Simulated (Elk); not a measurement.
Worked example: self-consistent single point of KF (Fm-3m, 2 atoms in the cell) in Elk.

Level of theory: PBEsol, all-electron FP-LAPW, Elk's shipped species files, APW+lo basis with extra local orbitals (Elk).

```xyz
2
Lattice="0.0000 2.6244 2.6244 2.6244 0.0000 2.6244 2.6244 2.6244 0.0000" Properties=species:S:1:pos:R:3 pbc="T T T"
K      0.0000     0.0000     0.0000
F      2.6244     2.6244     2.6244
```

Reference input (self-consistent single point, DFT, PBE, all-electron FP-LAPW, Elk's shipped species files, APW+lo basis with extra local orbitals): xctype = 20; rgkmax = 7.5; stype = 0; swidth = 0.0001 Ha; ngridk = 6 6 6; tforce = true; gmaxvr = 18 1/bohr; lmaxapw = 10; lmaxo = 8; nxlo = 2; lorbcnd = true; lradstp = 2. This run's input differs from it in these lines:

```diff
@@ -4,3 +4,3 @@
 xctype
-  20
+  22
```

The program printed (abridged):

```
│ Self-consistent loop started │
│ Loop number : 1 │
 total energy                :     -705.548450032
│ Loop number : 2 │
 total energy                :     -705.479228862
RMS change in Kohn-Sham potential (target) :   0.6521466838     (  0.1000000000E-05)
Absolute change in total energy (target)   :   0.6922117068E-01 (  0.1000000000E-03)
│ Loop number : 3 │
 total energy                :     -705.386256969
RMS change in Kohn-Sham potential (target) :   0.6329642165     (  0.1000000000E-05)
Absolute change in total energy (target)   :   0.1102771855     (  0.1000000000E-03)
│ Loop number : 4 │
   [... lines left out ...]
Absolute change in total energy (target)   :   0.1195394843E-02 (  0.1000000000E-03)
│ Loop number : 13 │
 total energy                :     -701.057689938
RMS change in Kohn-Sham potential (target) :   0.1608058736E-05 (  0.1000000000E-05)
Absolute change in total energy (target)   :   0.3141857347E-03 (  0.1000000000E-03)
│ Loop number : 14 │
 total energy                :     -701.057691583
RMS change in Kohn-Sham potential (target) :   0.1659234979E-06 (  0.1000000000E-05)
Absolute change in total energy (target)   :   0.7690156190E-04 (  0.1000000000E-03)
Convergence targets achieved

│ Loop number : 15 │

Energies :
 Fermi                       :    -0.325018694351E-01
 total energy                :     -701.057691172

Density of states at Fermi energy :   0.8412819074E-05
 (states/Hartree/unit cell)

Estimated indirect band gap :   0.2332736106
 from k-point      1 to k-point      1
Estimated direct band gap   :   0.2332736106
 at k-point      1

Charges :
 core                        :    12.00000000
 valence                     :    16.00000000
 interstitial                :    1.370634555
 muffin-tins (core leakage)
  species :    1 (K)
   atom    1                 :    17.62629295     (  0.1167524690E-06)
  species :    2 (F)
   atom    1                 :    9.003072496     (  0.2737521321E-10)
 total in muffin-tins        :    26.62936544
   [... lines left out ...]
   total force               :    -0.00000000   -0.00000000    0.00000000
   total magnitude           :     0.00000000
 species :    2 (F)
  atom :    1
   Hellmann-Feynman          :    -0.00000000   -0.00000000    0.00000000
   IBS                       :     0.00000000    0.00000000   -0.00000000
   total force               :     0.00000000    0.00000000   -0.00000000
   total magnitude           :     0.00000000
```

The run converged in 15 iterations. The count includes the last loop, which Elk runs after its targets are met. Against the reference run the gap on the mesh goes from 6.503 to 6.348 eV.

The starting cell comes from a database of computed structures (which also holds hypothetical and non-ambient phases and stackings), without a prior relaxation at this level. Its lattice was rescaled by a random factor within 2.5 % of one. Values depend on the basis (sphere radii, cutoffs, local orbitals), which need not be converged.
